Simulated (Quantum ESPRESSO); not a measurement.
Quantum ESPRESSO run on InBi (R3m, 2 atoms in the cell): self-consistent single point.

Computed with PBEsol, PSlibrary PAW (PBE) pseudopotentials (plane waves; Quantum ESPRESSO).

```yaml
crystal:
  lattice:
    - [0.00000, 3.39369, 3.39369]
    - [3.39369, 0.00000, 3.39369]
    - [3.39369, 3.39369, 0.00000]
  atoms:
    - { symbol: In, position: [0.00425, 0.00425, 0.00425] }
    - { symbol: Bi, position: [0.25000, 0.25000, 0.25000] }
```

Reference input (self-consistent single point, DFT, PBEsol, plane waves, PSlibrary PAW (PBE) pseudopotentials): ecutwfc = 50 Ry; ecutrho = 500 Ry; occupations = smearing; smearing = gaussian; degauss = 0.0073499 Ry; input_dft = pbesol; potentials = {In: In.pbe-dn-kjpaw_psl.1.0.0.UPF, Bi: Bi.pbe-dn-kjpaw_psl.1.0.0.UPF}; K_POINTS = automatic 4 4 4 0 0 0; conv_thr = 1e-10 Ry. This run's input differs from it in these lines:

```diff
@@ -15,5 +15,3 @@
  ecutrho = 500
- occupations = 'smearing'
- smearing = 'gaussian'
- degauss = 0.0073499
+ occupations = 'tetrahedra_opt'
  input_dft = 'pbesol'
@@ -34,3 +32,3 @@
 K_POINTS {automatic}
-4 4 4  0 0 0
+8 8 8  0 0 0
```

The program printed (abridged):

```
     Self-consistent Calculation

     iteration #  1     ecut=    50.00 Ry     beta= 0.70

     Threshold (ethr) on eigenvalues was too large:
     Diagonalizing with lowered threshold

     total energy              =   -1300.56972433 Ry
     estimated scf accuracy    <       0.02552484 Ry

     iteration #  2     ecut=    50.00 Ry     beta= 0.70

     total energy              =   -1300.57354136 Ry
     estimated scf accuracy    <       0.00525806 Ry

     iteration #  3     ecut=    50.00 Ry     beta= 0.70

     total energy              =   -1300.57486580 Ry
     estimated scf accuracy    <       0.00039803 Ry

   [... 4 blocks of this kind left out ...]

     iteration #  8     ecut=    50.00 Ry     beta= 0.70

     total energy              =   -1300.57493702 Ry
     estimated scf accuracy    <          1.8E-10 Ry

     iteration #  9     ecut=    50.00 Ry     beta= 0.70
     End of self-consistent calculation

     the Fermi energy is     6.7035 ev

!    total energy              =   -1300.57493702 Ry
     estimated scf accuracy    <          3.0E-11 Ry

     convergence has been achieved in   9 iterations

     Forces acting on atoms (cartesian axes, Ry/au):

     atom    1 type  1   force =    -0.00611306   -0.00611306   -0.00611306
     atom    2 type  2   force =     0.00611306    0.00611306    0.00611306

     Total force =     0.014974     Total SCF correction =     0.000001

          total   stress  (Ry/bohr**3)                   (kbar)     P=      -17.01
  -0.00011563   0.00002483   0.00002483          -17.01        3.65        3.65
   0.00002483  -0.00011563   0.00002483            3.65      -17.01        3.65
   0.00002483   0.00002483  -0.00011563            3.65        3.65      -17.01

   JOB DONE.
```

The run converged in 9 iterations. Against the reference run the free energy falls by 70.8 meV/atom, the pressure goes from -1.23 to -1.70 GPa and the largest force goes from 0.259 to 0.272 eV/Å. Both the k-mesh and the occupations changed, so these shifts can't be put down to one of them. The off-diagonal stresses shouldn't be relied on, as Quantum ESPRESSO's shear stress with PAW has a known fault. The code also advises against computing forces and stresses with tetrahedra.

The starting cell is a hypothetical zincblende form of InBi from a database of computed structures (the known compound is tetragonal, of the PbO type), without a prior relaxation at this level. Its lattice was rescaled by up to half a per cent. One atom was moved a little off its site on purpose.

Cost on one core of a shared machine: roughly 70 s.
